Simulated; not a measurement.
Results of PBE (plane waves, PAW) for BaAl4 (I4/mmm, No. 139).

Settings: plane-wave cutoff 520 eV, scalar-relativistic PAW data made under PBE.

Computed at the level's own relaxed cell.

**Question.** Give the computed equilibrium volume per atom, lattice constant a and c axis length.

**Answer.** 
equilibrium volume per atom: 23.65 Å³/atom
lattice constant a: 4.570 Å
c axis length: 11.328 Å

Note: the bulk modulus comes from volumes at which shape and atoms were relaxed.

Spin–orbit coupling is not included.

Cost on a shared machine: around 15 core-minutes (rough).

The program is a code for electronic structure.
